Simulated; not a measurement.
Abridged output:

```
Relaxation: its limit of steps is 50 (relax.max_steps)
Pseudopotential: V, paw, valence charge 13
Pseudopotential: Ge, paw, valence charge 14
Pseudopotential: C, paw, valence charge 4
Crystal: 8 atoms, lattice volume = 92.588 Å³
Basis set: ecut = 420 eV, 1757 PW (Γ), exchange–correlation on 40×40×162 points (8 copies of the dense FFT grid, shifted against one another)
Bands: 53, of which v1, the nominal top of the filled ones, is band 44 counted from 1 (43 counted from 0)
Symmetry: 24 space group operations
k-points: 111 of 1296
Functional: x = pbesol(κ = 0.804, μ = 0.12345679012345678), c = pbesol(β = 0.046)
SCF iter   1: F=—  HF=-20546.189578 eV  |F-HF|=—  |Δ(HF+E_count)|=         —  Δρ=9.27e-3  dr2=5.55e-2  ethr=1.77e-3  ⟨swp⟩=5.5  Hψ=19219  notcnv=0
SCF iter   2: F=—  HF=-20546.177029 eV  |F-HF|=—  |Δ(HF+E_count)|=   1.25e-2  Δρ=3.82e-3  dr2=8.70e-3  ethr=6.30e-5  ⟨swp⟩=2.8  Hψ=11539  notcnv=0  defer=30
SCF 1 converged in 8 iterations: F = -20546.175063 eV  dr2 = 5.31e-9
relax step   1: F+E_penalty+E_count = -20546.17506343 eV  Δ(F+E_penalty+E_count) = +0.000e0 eV  max|allowed force component| = 2.225e-2 eV/Å  Δτ_max = 0.0000 Å  P = -0.741 GPa  Ω = 92.588 Å³  fix = [a, b, gamma]  reactions: a -0.904, b -0.904 GPa  (8 SCF iters, dr2 threshold 1.00e-7 eV, accepted)
[... steps on the carried basis left out ...]
relax step   3: F+E_penalty+E_count = -20546.17532142 eV  Δ(F+E_penalty+E_count) = -2.197e-5 eV  max|allowed force component| = 1.056e-3 eV/Å  Δτ_max = 0.0002 Å  P = -0.460 GPa  Ω = 92.489 Å³  energy of the carried Pulay correction = +1.109e-4 eV  fix = [a, b, gamma]  reactions: a -0.691, b -0.691 GPa  (6 SCF iters, dr2 threshold 1.19e-8 eV, accepted)
Crystal: 8 atoms, lattice volume = 92.489 Å³
SCF iter   1: F=—  HF=-20546.175209 eV  |F-HF|=—  |Δ(HF+E_count)|=         —  Δρ=3.80e-6  dr2=2.11e-9  ethr=4.39e-8  ⟨swp⟩=3.4  Hψ=32865  notcnv=0
SCF iter   2: F=—  HF=-20546.175213 eV  |F-HF|=—  |Δ(HF+E_count)|=   4.17e-6  Δρ=2.03e-6  dr2=6.55e-10  ethr=2.40e-12  ⟨swp⟩=3.1  Hψ=11983  notcnv=0
SCF 4 converged in 9 iterations: F = -20546.175213 eV  dr2 = 1.56e-16
SCF converged after 9 iterations
Free energy (F): -20546.175213 eV
Internal energy: -20546.132131 eV  (E = F + TS)
E sigma→0 (E₀):  -20546.153672 eV
[...]
  atom   3  V     -0.00000000     0.00000000    -0.00104144
  atom   4  V      0.00000000    -0.00000000     0.00104144
  atom   5  Ge    -0.00000000    -0.00000000     0.00000000
  atom   6  Ge    -0.00000000     0.00000000    -0.00000000
  atom   7  C      0.00000000    -0.00000000     0.00000000
  atom   8  C      0.00000000    -0.00000000    -0.00000000
--- Stress (GPa, compression-positive) ---
       -0.689617       0.000000      -0.000000
        0.000000      -0.689617      -0.000000
       -0.000000      -0.000000      -0.004835
  P = ⅓ Tr σ = -0.4614 GPa (-4.614 kbar)
--- Relaxed structure (3 steps of the walk, 3 accepted, 1 SCFs on fresh bases) ---
  cell:  # Å, volume = 92.4886 Å³
    - [2.9758064840055134, -3.0478886038270005e-97, 0.0]
    - [1.4879032420027567, 2.577124011895225, 0.0]
    - [0.0, 0.0, 12.060023457549109]
  atoms:
    - { symbol: V, position: [0.6666666666666667, 0.6666666666666665, 0.5881009214647195] }
    - { symbol: V, position: [0.33333333333333337, 0.33333333333333326, 0.41189907853528057] }
    - { symbol: V, position: [0.33333333333333337, 0.33333333333333326, 0.0881009214647194] }
    - { symbol: V, position: [0.6666666666666667, 0.6666666666666665, 0.9118990785352805] }
    - { symbol: Ge, position: [0.6666666666666667, 0.6666666666666665, 0.25] }
    - { symbol: Ge, position: [0.33333333333333337, 0.33333333333333326, 0.75] }
    - { symbol: C, position: [-5.3830710038993934e-36, 7.395329698284954e-36, 0.5] }
    - { symbol: C, position: [-2.6010142200741764e-35, -2.685672364114008e-35, 2.806382262191267e-22] }
```

Problem. What was computed, and what are the main results?

Solution. V2GeC, 8 atoms in the cell, with PBEsol (PAW; 420 eV plane waves; no spin-orbit coupling). The last SCF converged to F = -20546.175213 eV, or -2568.2719 eV per atom, at a pressure of -0.46 GPa. The total energy compares only with runs of the same code, potentials and settings.

Without a gap, meshes like the base's 18×18×4 leave anisotropic stresses uncertain by several tenths of a GPa, and small strain energies with them. The cells carry an imposed strain or load. Whether these cells are dynamically stable was not tested. The final runs are not spin-polarised. The cell was made from V₂GeC (space group P6_3/mmc, No. 194; a cell from a computed database, its experimental status unchecked) by this change: biaxial strain +0.23 %, plane normal [001], relaxed out of plane.

Keys are those of the program.
